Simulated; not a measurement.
Functionals compared on the (310) surface of fcc Cu in its 1x1 cell, outermost plane spacing 0.57 Å in the ideal cut, in the program (plane waves, PAW). The structure was relaxed with PBE; the other rows are single points on it, each with its references at the same level. Cutoff 420 eV (500 eV for r2SCAN).

Set-up: 19 atoms, 10.3 Å thick at the start (thin: gaps and levels are the slab's own); mesh 10x7x1; 0.1 eV smearing; dipole correction on; all atoms relaxed; start symmetry kept, larger cells not searched; no spin, no spin-orbit, no U. These notes are the PBE run's.

```csv
functional,surface energy (J/m²),work function of the top face (eV),rough cost of the single point
PBE,1.61,4.36,–
LDA,2.13,4.72,about 7 core-minutes (a rough figure)
PBEsol,1.97,4.47,about 7 core-minutes (a rough figure)
RPBE,___,___,around 8 core-minutes (rough)
r2SCAN,1.88,4.35,around 11 core-minutes (rough)
```

Question: What belongs in the gaps?

Answer: 
- RPBE, surface energy (J/m²): 1.38
- RPBE, work function of the top face (eV): 4.19

The program is a quantum-chemistry and plane-wave code.
